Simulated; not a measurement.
# HfC under a change: biaxial strain −0.42 %, plane normal [111], relaxed out of plane

Take HfC in the rock salt structure (space group Fm-3m, No. 225; a = 4.6513 Å; relaxed with 0.1 eV smearing) as the base. Axes: x, y, z lie along the cube axes.

One thing is altered: compressive biaxial strain of 0.42 % in the plane normal to [111], as in epitaxy on a mismatched substrate; the out-of-plane cell vector and the atoms relax.

Method: PBE, no SOC. Γ-centred 21×21×21 mesh, Fermi–Dirac width 0.1 eV.

```tsv
quantity	base	changed	shift
space group	Fm-3m (No. 225)	R-3m (No. 166)	–
shortest interatomic distance	2.326 Å	2.321 Å	-0.005 Å
energy relative to the base (free energy F)	0 meV/atom	+0.7 meV/atom	+0.7 meV/atom
band gap	zero	zero	–
out-of-plane strain	–	+0.22 %	–
mean in-plane stress (compression positive)	–	+2.2 GPa	–
```

Final structure (turned so that z lies along the plane normal):

```
CELL_PARAMETERS angstrom
      3.27515     0.00000     0.00000
      1.63758     2.83637     0.00000
      1.63758    -0.94546     2.69132
ATOMIC_POSITIONS crystal
  Hf 0.00000 0.00000 0.00000
  C  0.00000 0.50000 0.50000
```

Stability against distortions was not tested. All final runs are without spin polarisation.
